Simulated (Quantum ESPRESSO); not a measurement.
**Convergence test for GeSe (Pnma, 8 atoms in the cell)**

```
GeSe
1.0
   11.33595     0.00000     0.00000
    0.00000     3.81408     0.00000
    0.00000     0.00000     4.69748
Ge Se
4 4
Cartesian
  1.46347   0.95352   0.55900
  9.87248   2.86056   4.13848
  4.20450   2.86056   2.90774
  7.13144   0.95352   1.78974
  9.62739   0.95352   2.42141
  1.70855   2.86056   2.27607
  7.37653   2.86056   0.07267
  3.95942   0.95352   4.62481
```

Computed with PBE, PSlibrary ultrasoft (PBE) pseudopotentials (plane waves; Quantum ESPRESSO).

The starting cell comes from a database of computed structures (which also holds hypothetical and non-ambient phases and stackings), without a prior relaxation at this level. Its lattice was rescaled by a random factor within 2.5 % of one.

Held fixed: occupations = smearing; smearing = gaussian; degauss = 0.000734986 Ry; potentials = {Ge: Ge.pbe-n-rrkjus_psl.1.0.0.UPF, Se: Se.pbe-n-rrkjus_psl.1.0.0.UPF}; K_POINTS = automatic 2 4 3 0 0 0; conv_thr = 1e-10 Ry; mixing_beta = 0.3. Moved along with it: ecutrho.

ΔF is the free energy per atom less that of the last row (60 Ry).

```
ecutwfc  ΔF (meV/atom)  pressure (GPa)  largest force (eV/Å)  gap on the mesh (eV)  plane waves  iterations
-------  -------------  --------------  --------------------  --------------------  -----------  ----------
12 Ry            133.7           -1.15                 0.219                 0.881          978          13
15 Ry                ?            0.13                 0.215                 0.890         1358          13
18 Ry             25.9            0.44                 0.185                 0.894         1792          13
21 Ry             14.6            0.49                 0.173                 0.895         2260          13
24 Ry                ?            0.53                 0.172                 0.894         2752          13
27 Ry              5.1            0.58                 0.169                 0.894         3270          13
30 Ry              3.3            0.60                 0.167                 0.894         3832          13
34 Ry              2.2            0.61                 0.166                 0.893         4623          13
39 Ry             1.24            0.61                 0.165                 0.893         5652          13
45 Ry             0.51            0.62                 0.164                 0.893         7009          13
52 Ry             0.19            0.63                 0.164                 0.893         8732          14
60 Ry             0.00            0.62                 0.164                 0.893        10808          13
```

Question: Complete the blanks.

Answer: 
- 15 Ry, ΔF (meV/atom): 51.6
- 24 Ry, ΔF (meV/atom): 8.5
